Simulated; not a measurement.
Start from InAs in the zinc blende structure (space group F-43m, No. 216).

```yaml
crystal:
  lattice:
    - [0.00000, 3.09317, 3.09317]
    - [3.09317, 0.00000, 3.09317]
    - [3.09317, 3.09317, 0.00000]
  atoms:
    - { symbol: In, position: [0.00000, 0.00000, 0.00000] }
    - { symbol: As, position: [0.25000, 0.25000, 0.25000] }
```

Cartesian axes are those of the cell as printed.

All numbers come from PBE, PAW, 420 eV (without spin-orbit coupling).

For the base:

Volume per atom: 29.59 Å³
Pressure: 0.0 GPa

Now apply this change: tensile biaxial strain of 1.25 % in the plane normal to [111], as in epitaxy on a mismatched substrate; the out-of-plane cell vector and the atoms relax.

Problem. Predict the new volume per atom.

Solution. The volume per atom increases by 0.534 Å³ (29.59 Å³ → 30.13 Å³).

Problem. What does the calculation give for the energy relative to the base after the change?

Solution. The energy grows by 2.9 meV/atom.

Problem. Estimate the effect on the valley order.

Solution. The valley order (the lowest conduction-band minima on the path, energy above the VBM, named in the base's zone) amounts to Γ 0.03 eV; L along [111] 0.59 eV; L along [1-1-1] 0.78 eV.

Problem. Estimate the effect on the pressure.

Solution. The pressure (mean of the normal stresses, compression positive) goes from zero to -0.8 GPa.

Whether these cells are dynamically stable was not tested. All final runs are without spin polarisation. Gaps under 0.05 eV, about the width of the smearing, are given as zero.
